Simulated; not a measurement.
# Response to strain in KMgF3

Base system: KMgF₃ in the cubic perovskite structure (space group Pm-3m, No. 221; a = 4.054 Å).

Strains are applied to the cell and any free atomic positions relax.

Level of theory: Kohn–Sham DFT with the PBE functional, run with PAW and 420 eV plane waves, no spin-orbit coupling.

| case | width of the top valence band | pressure | smallest direct gap |
|---|---|---|---|
| base | 0.52 eV | 0.01 GPa | 7.28 eV |
| isotropic strain −3.00 % | 0.58 eV | 7.42 GPa | 7.97 eV |
| isotropic strain −2.40 % | 0.57 eV | [?] | 7.82 eV |
| isotropic strain −1.80 % | 0.56 eV | 4.08 GPa | 7.68 eV |
| isotropic strain −1.20 % | 0.55 eV | [?] | 7.54 eV |
| isotropic strain −0.60 % | 0.53 eV | 1.25 GPa | [?] |

Problem. What belongs in the blanks?

Solution. 
- isotropic strain −2.40 %, pressure: 5.68 GPa
- isotropic strain −1.20 %, pressure: 2.61 GPa
- isotropic strain −0.60 %, smallest direct gap: 7.41 eV

No phonon test of stability was made.
